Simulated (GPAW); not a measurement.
```yaml
crystal:
  lattice:
    - [-2.67024, 2.67024, 5.38529]
    - [2.67024, -2.67024, 5.38529]
    - [2.67024, 2.67024, -5.38529]
  atoms:
    - { symbol: Cu, position: [0.00000, 0.50000, 0.50000] }
    - { symbol: Cu, position: [0.50000, 0.00000, 0.50000] }
    - { symbol: W, position: [0.00000, 0.00000, 0.00000] }
    - { symbol: Se, position: [0.88287, 0.36733, 0.00000] }
    - { symbol: Se, position: [0.63267, 0.63267, 0.51554] }
    - { symbol: Se, position: [0.36733, 0.88287, 0.00000] }
    - { symbol: Se, position: [0.11713, 0.11713, 0.48446] }
```

Method of the run: PBEsol, GPAW PAW datasets PBEsol (made by gpaw-setup) (plane waves; GPAW 25.7.0).

The set-up and first iterations of a GPAW log for Cu2WSe4 (I-42m, 7 atoms in the cell):

```
Input parameters:
  convergence: {bands: -2,
                density: 1e-05}
  kpts: [3 3 3]
  maxiter: 120
  mode: {ecut: 800,
         name: pw}
  nbands: -4
  occupations: {name: fixed-uniform}
  symmetry: {symmorphic: False,
             tolerance: 0.0005}
  xc: PBEsol

species:
  Cu:
    name: Copper
    Z: 29.0
    valence: 11
    core: 18
    charge: 0.0
    file: Cu.PBEsol.gz

    # Using partial waves for Cu as LCAO basis

  W:
    name: Tungsten
    Z: 74.0
    valence: 14
    core: 60
    charge: 0.0
    file: W.PBEsol.gz

    # Using partial waves for W as LCAO basis

  Se:
    name: Selenium
    Z: 34.0
    valence: 6
    core: 28
    charge: 0.0
    file: Se.PBEsol.gz

    # Using partial waves for Se as LCAO basis

Reference energy: -792845.058574  # eV

Spin-paired calculation

Convergence criteria:
 Maximum [total energy] change in last 3 cyles: 0.0005 eV / valence electron
   [... lines left out ...]

Hamiltonian:
  XC and Coulomb potentials evaluated on a 90*90*90 grid
  External potential:
    NoExternalPotential

XC parameters: PBEsol with 2 nearest neighbor stencil

Number of atoms: 7
Number of atomic orbitals: 47
Number of bands in calculation: 34
Number of valence electrons: 60
Bands to converge: 32

Density initialized from atomic densities
  34 bands from LCAO basis set

Atomic positions and initial magnetic moments

Positions:
   0 Cu     2.670237    0.000000    0.000000    ( 0.0000,  0.0000,  0.0000)
   1 Cu     0.000000    2.670237    0.000000    ( 0.0000,  0.0000,  0.0000)
   2 W      0.000000    0.000000    0.000000    ( 0.0000,  0.0000,  0.0000)
   3 Se    -1.376614    1.376614    6.732685    ( 0.0000,  0.0000,  0.0000)
   4 Se     1.376614    1.376614    4.037887    ( 0.0000,  0.0000,  0.0000)
   5 Se     1.376614   -1.376614    6.732685    ( 0.0000,  0.0000,  0.0000)
   6 Se     1.293623    1.293623   -1.347399    ( 0.0000,  0.0000,  0.0000)

Unit cell:
           periodic     x           y           z      points  spacing
  1. axis:    yes   -2.670237    2.670237    5.385286    45     0.1063
  2. axis:    yes    2.670237   -2.670237    5.385286    45     0.1063
  3. axis:    yes    2.670237    2.670237   -5.385286    45     0.0839

  Lengths:   6.577358   6.577358   6.577358
  Angles:  132.095632 132.095632  70.078029

Effective grid spacing dv^(1/3) = 0.1190
     iter     time        total  log10-change:
                         energy   eigst   dens
iter:   1 --:--:--   -41.806285   +0.46
iter:   2 --:--:--   -39.248027   -0.77  -1.25
iter:   3 --:--:--   -38.247155   -0.82  -1.32
iter:   4 --:--:--   -37.997027   -0.67  -1.37
iter:   5 --:--:--   -38.185752   -1.18  -1.57
iter:   6 --:--:--   -39.981455   -0.23  -1.87
iter:   7 --:--:--   -37.880614   -1.01  -1.53
iter:   8 --:--:--   -37.693102   -1.27  -1.99
iter:   9 --:--:--   -37.692609   -2.37  -2.16
iter:  10 --:--:--   -37.690557c  -2.70  -2.38
iter:  11 --:--:--   -37.689038c  -2.77  -2.48
iter:  12 --:--:--   -37.689870c  -3.16  -2.64
iter:  13 --:--:--   -37.688300c  -4.10  -3.00
iter:  14 --:--:--   -37.687798c  -3.65  -3.15
```

Question: How does the run end?

Answer: The run converged in 35 iterations. Its thresholds were met; that alone does not show that basis and mesh suffice. It ends on: free energy E − TS (from the program's reference atoms) -37.6876 eV; top of the valence band (on the code's own zero) 5.06 eV; gap on the k-point mesh 1.73 eV; pressure 11.32 GPa; largest force (vector length) 2.475 eV/Å. The log goes on:

```
   [... 15 lines left out ...]
iter:  30 --:--:--   -37.687646c  -6.85  -4.64
iter:  31 --:--:--   -37.687646c  -6.92  -4.69
iter:  32 --:--:--   -37.687646c  -7.11  -4.77
iter:  33 --:--:--   -37.687646c  -7.09  -4.99
iter:  34 --:--:--   -37.687646c  -7.28  -5.10c
iter:  35 --:--:--   -37.687646c  -7.55c -5.15c
Converged after 35 iterations.

Dipole moment: (-0.000000, -0.000000, 0.000000) |e|*Ang

Energy contributions relative to reference atoms: (reference = -792845.058574)

Kinetic:        +61.408999
Potential:      -61.222775
External:        +0.000000
XC:             -37.946751
Entropy (-ST):   +0.000000
Local:           +0.072882
SIC:             +0.000000
--------------------------
Free energy:    -37.687646
Extrapolated:   -37.687646

Showing only first 2 kpts
 Kpt  Band  Eigenvalues  Occupancy
  0    28      4.48639    2.00000
  0    29      4.49092    2.00000
  0    30      6.78926    0.00000
  0    31      7.20806    0.00000

  1    28      4.82240    2.00000
  1    29      5.05738    2.00000
  1    30      7.02432    0.00000
  1    31      7.62763    0.00000

Fermi level: 5.92332

Gap: 1.732 eV
Transition (v -> c):
  (s=0, k=1, n=29, [0.33, -0.33, 0.00]) -> (s=0, k=0, n=30, [0.00, 0.00, 0.00])
Direct/indirect transitions are different
Direct gap: 1.967 eV
   [... lines left out ...]

Forces in eV/Ang:
  0 Cu    0.00000   -0.00000   -0.00000
  1 Cu    0.00000    0.00000    0.00000
  2 W     0.00000    0.00000    0.00000
  3 Se    1.08958   -1.08958    1.93673
  4 Se   -1.08958   -1.08958   -1.93673
  5 Se   -1.08958    1.08958    1.93673
  6 Se    1.08958    1.08958   -1.93673

Stress tensor:
    -0.072641    -0.000000     0.000000
    -0.000000    -0.072641     0.000000
     0.000000     0.000000    -0.066749
Stress (GPa, Voigt): [-11.6384 -11.6384 -10.6943   0.       0.      -0.    ]
```

For comparison: a first run was changed to give this one (lattice scaled by 0.98), and from it to this one the free energy rises by 66.6 meV/atom, the pressure goes from 4.30 to 11.32 GPa, the largest force goes from 1.139 to 2.475 eV/Å and the gap on the mesh goes from 1.667 to 1.732 eV.

The starting cell comes from a database of computed structures (which also holds hypothetical and non-ambient phases and stackings), without a prior relaxation at this level. Its lattice was rescaled by a random factor within 2.5 % of one. For this run, on top of that: lattice scaled by 0.98. Spin-orbit coupling is off. With a pressure of about 11 GPa the cell is away from its equilibrium volume at this level. Forces in this geometry exceed 1 eV/Å.

The run was DFT PBEsol, plane waves, GPAW PAW datasets PBEsol (made by gpaw-setup). Main settings of its input:

```
setting                         value
-------------------  ----------------
mode                               pw
ecut                           800 eV
xc                             PBEsol
kpts                            3 3 3
mesh shift (steps)              0 0 0
occupations.name        fixed-uniform
nbands                             -4
convergence.density  1e-05 e/electron
convergence.bands                  -2
symmetry.symmorphic             false
symmetry.tolerance             0.0005
maxiter                           120
```
